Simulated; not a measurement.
Structure of amorphous Si$_{20}$B$_{10}$N$_{30}$ (periodic cell):

```xyz
60
Lattice="9.3056 -0.1566 -0.2487 -0.1566 9.3110 0.2684 -0.2487 0.2684 8.7208" Properties=species:S:1:pos:R:3 pbc="T T T"
Si     7.5585     9.1164     8.3055
Si     8.5092     6.6721     3.6043
Si     7.3115     1.6098     3.6627
Si     0.5537     4.8358     8.4291
Si     3.6508     6.0285     8.5314
Si     3.1651     3.7747     1.4524
Si     4.0200     1.6761     8.3764
Si     0.7178     1.7648     2.8630
Si     0.3023     7.6343     6.7865
Si     5.0806     8.1122     0.8335
Si     6.1340     4.5511     2.0302
Si     6.2965     4.7537     7.5750
Si     8.2265     5.0712     5.9336
Si     1.4690     1.5485     0.4548
Si     4.5029     3.7860     6.4909
Si     8.6178     5.2247     1.2002
Si     6.4734     7.5991     6.6850
Si     6.4940     7.8631     3.8291
Si     2.0099     8.5942     4.3534
Si     2.3668     8.6321     7.6035
B      5.1335     1.6846     1.6604
B      4.4477     6.3045     2.9536
B      5.4476     2.6328     4.2108
B      8.4363     4.1375     3.0166
B      6.2616     1.8343     6.5212
B      8.9356     8.4126     1.2393
B      9.0085     9.0516     4.3676
B      4.1121     7.5553     5.2468
B      3.9878     4.9302     4.9375
B      8.2804     2.6086     7.4998
N      6.7676     5.9566     6.4073
N      5.7429     1.9463     2.9303
N      7.6460     9.2728     3.8396
N      0.3009     3.0185     8.2864
N      4.2973     5.1274     2.0070
N      2.9692     8.2441     5.9211
N      4.8321     2.0670     6.9357
N      6.9668     4.8208     0.5470
N      4.4000     2.7015     0.8649
N      5.1780     0.4907     0.8359
N      8.1021     8.2858     6.8572
N      3.3107     7.7632     8.8373
N      6.4772     2.0812     5.1155
N      0.3368     5.8944     6.9988
N      2.4638     4.7463     0.2051
N      4.6171     3.6974     4.6382
N      8.8525     7.0205     1.8795
N      6.0174     8.2219     8.2658
N      2.4237     1.0142     8.1185
N      0.2341     7.8271     4.9444
N      8.6136     2.6184     3.0563
N      7.7020     3.8129     6.9549
N      0.5201     0.5176     1.5318
N      5.3379     7.3976     2.4825
N      5.4962     8.0607     5.2859
N      1.0054     0.7688     4.2638
N      3.9776     6.2558     4.3576
N      8.5701     5.0166     4.2049
N      1.9677     2.5596     1.9246
N      7.3957     1.4572     7.4745
```

All values below come from PBE, scalar-relativistic without spin-orbit coupling (plane waves to 420 eV, PAW). The usual formal charges leave 20 electrons over, so the level spacing at the Fermi energy parts defect or band states and needn't be the band gap.

A CHGNet melt-quench gave the starting glass, which DFT then relaxed. N atoms were pushed apart under 1.9 Å during the dynamics, to hinder bonds among them. The hot cell started wider than the set density and was brought back towards it in steps. It is the lowest in DFT energy of 2 quenches. It is a model cell: composition and starting density were chosen by hand, and all elements were melted together. No dispersion term was used. Its density started from a set value of 2.40 and ended at 2.40 g/cm³. Cooling (nominally 760 K/ps over its main leg) ran many orders faster than in experiment, which tends to leave more defects and strain. A cell of this size samples the disorder only roughly. The volume was held where the preparation left it and the shape relaxed, at a PBE pressure of -3.9 GPa (tension). Stress components on the final sampling reach 4.4 GPa. On a 2×2×2 Γ-centred mesh force components of up to 0.34 eV/Å stay, since the relaxation ran on the zone centre alone. Cycles of charging lowered its energy after that relaxation.

Neighbours within Si-Si 2.60 Å, Si-B 2.28 Å, Si-N 2.14 Å, B-B 1.97 Å, B-N 1.76 Å, N-N 1.70 Å count as bonded. Two cations that share two anions don't count as bonded, nor two that share one unless they lie closer than Si-Si 2.38 Å, Si-B 2.09 Å, B-B 1.80 Å.

Task: Give the coordination numbers, mean bond lengths and angles.

Result: 
```
Quantity                                                                                                       Result
---------------------------------  ----------------------------------------------------------------------------------
Mean coordination of Si by anions  3.20 (4 with 2, 8 with 3, 8 with 4); 11 close contacts or bonds to cations besides
Mean coordination of B by anions              2.70 (3 with 2, 7 with 3); 3 close contacts or bonds to cations besides
Mean coordination of N                                                                     3.03 (29 with 3, 1 with 4)
Mean Si-N bond                                                                   1.789 Å (spread 0.059 Å, 64 counted)
Mean B-N bond                                                                    1.479 Å (spread 0.038 Å, 27 counted)
Mean Si-Si bond                                                                   2.381 Å (spread 0.054 Å, 4 counted)
Mean Si-B bond                                                                    2.057 Å (spread 0.052 Å, 3 counted)
Bond angle at Si                                                                            mean 108.4°, spread 13.8°
Bond angle at B                                                                             mean 119.3°, spread 14.6°
Bond angle at N                                                                             mean 117.0°, spread 18.3°
```

Task: Counting bonds to cations as well as to anions, which atoms depart from the most common coordination of their element?

Result: Si5 has 2 (N42 1.79 Å, N45 1.80 Å); Si11 has 2 (N38 1.72 Å, N35 1.93 Å); Si19 has 3 (N36 1.87 Å, N56 1.89 Å, N50 2.02 Å); N50 has 4 (B27 1.52 Å, Si2 1.80 Å, Si9 1.85 Å, Si19 2.02 Å).
